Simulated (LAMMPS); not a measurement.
Simulation of Si (diamond structure), 216 atoms, at 100 K and 0 GPa, heated as the crystal.

Model: MD with a machine-learned potential, pair style snap, file Si_Zuo_JPCA2020.snap (LAMMPS).

| frequency (THz) | spectral density (1/THz) |
|---|---|
| 1.167 | 0.0000 |
| 1.478 | 0.0000 |
| 1.789 | 0.0001 |
| 2.100 | 0.0002 |
| 2.411 | 0.0080 |
| 2.722 | 0.0257 |
| 3.034 | 0.0324 |
| 3.345 | 0.0418 |
| 3.655 | 0.0541 |
| 3.966 | 0.0524 |
| 4.278 | 0.1010 |
| 4.589 | 0.1737 |
| 4.900 | 0.1481 |
| 5.211 | 0.0865 |
| 5.522 | 0.1053 |
| 5.833 | 0.1284 |
| 6.145 | 0.0836 |
| 6.456 | 0.0512 |
| 6.767 | 0.0390 |
| 7.078 | 0.0129 |
| 7.389 | 0.0003 |
| 7.700 | 0.0044 |
| 8.011 | 0.0136 |
| 8.322 | 0.0225 |
| 8.633 | 0.0391 |
| 8.945 | 0.0710 |
| 9.256 | 0.0926 |
| 9.567 | 0.0692 |
| 9.878 | 0.0308 |
| 10.19 | 0.0410 |
| 10.50 | 0.0652 |
| 10.81 | 0.0527 |
| 11.12 | 0.0613 |
| 11.43 | 0.0839 |
| 11.74 | 0.0666 |
| 12.06 | 0.0340 |
| 12.37 | 0.0717 |
| 12.68 | 0.2956 |
| 12.99 | 0.4850 |
| 13.30 | 0.3387 |
| 13.61 | 0.1033 |
| 13.92 | 0.0191 |
| 14.23 | 0.0046 |
| 14.54 | 0.0007 |
| 14.86 | 0.0006 |
| 15.17 | 0.0003 |

Main features:
- state found: crystal; no diffusion seen in 9.0 ps
- mean frequency of the velocity spectrum: 9.5 THz
